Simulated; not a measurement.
## hcp Ru: the defect Ru vacancy + Ni on the Ru site

Computed with PBE, PAW (plane waves to 420 eV). Set-up: 48-site cell; 4×4×4 shifted k-points; start: the Ru site; Ru 2.66 Å away; no Hubbard U; not converged in cell size; the relaxation kept the symmetry of the starting site; relaxed from one start, so a lower configuration may exist; flagged in the runs: a host that isn't quite at rest in this cell.

Neighbours after relaxation, in Å: of the emptied site: Ru 2.62, Ru 2.62, Ru 2.63, Ru 2.64, Ru 2.64, Ni 2.66, Ru 2.69, Ru 2.69 (the shell may go on); of the Ni atom: Ru 2.64, Ru 2.64, Ru 2.64, Ru 2.66, Ru 2.66, Ru 2.67, Ru 2.67, Ru 2.71 (the shell may go on).

Formation energies E_f are those of the neutral cell. Chemical conditions: host crystal and elements as references (Δμ(Ru) = 0.00 eV, Δμ(Ni) = 0.00 eV; Ni taken from its element, since no compound that bounds it was computed at this level; only phases computed here count, gases as isolated molecules at 0 K). Reference phases: Ni: fcc Ni, ferromagnetic, Ru: hcp Ru.

The name describes the start; the neighbours show where the atoms ended.

| charge | moment (μB) | largest move off a lattice site (Å) | E_f, host crystal and elements as references (eV) |
|---|---|---|---|
| 0 | not spin-polarised | 0.05 | 2.99 |

Flagged in the runs: a host that isn't quite at rest in this cell.

All states together cost roughly 50 core-minutes.
